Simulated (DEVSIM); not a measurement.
Structure: Mo/ZrO2/SiO2/p-Si capacitor, at 250 K.

```csv
layer (left to right),material,thickness (nm),Na (cm⁻³)
1,ZrO2,9.70,-
2,SiO2,0.960,-
3,Si,800,5.2e17
```

Metal gate on the left, work function 4.6 eV. Fixed charge at the semiconductor interface -3.5e11 cm⁻² (in units of +e); no interface traps.

This is a model device: material constants are rounded textbook-type values typed into the input, and sizes, dopings and lifetimes were drawn at random. Values at 300 K; Nc and Nv go as T^1.5, mobilities as T to minus their exponent, the gap by Varshni's rule with the affinity fixed.

```csv
parameter,ZrO2,SiO2,Si
gap (eV),5.7,9,1.124
affinity (eV),2.6,0.9,4.05
permittivity,25,3.9,11.7
Nc (cm⁻³),-,-,2.86e19
Nv (cm⁻³),-,-,3.1e19
Varshni α (eV/K),-,-,0.000473
Varshni β (K),-,-,636
```

Simulated with DEVSIM: 1D Poisson equation in equilibrium, Boltzmann statistics, complete ionisation; no quantum confinement or tunnelling. Metal contacts follow the ideal Schottky-Mott rule: no Fermi-level pinning, no interface dipoles.

The ZrO2 thickness was swept, all else fixed.

```
ZrO2 thickness (μm)  flat-band voltage (V)  minimum of the low-frequency capacitance (μF/cm²)  capacitance of the dielectric stack (μF/cm²)  threshold voltage (band bending 2φF) (V)
-------------------  ---------------------  -------------------------------------------------  --------------------------------------------  ----------------------------------------
0.0039                               -0.48                                                [?]                                          2.20                                       [?]
0.0053                               -0.47                                              0.203                                          1.93                                      0.71
0.0068                               -0.47                                              0.202                                          1.71                                      0.74
0.0082                               -0.47                                              0.201                                          1.54                                      0.77
0.0097                               -0.46                                              0.195                                          1.40                                      0.80
0.012                                -0.46                                              0.193                                          1.22                                      0.85
```

Some entries are withheld; supply them.


- 0.0039, minimum of the low-frequency capacitance (μF/cm²): 0.207
- 0.0039, threshold voltage (band bending 2φF) (V): 0.68
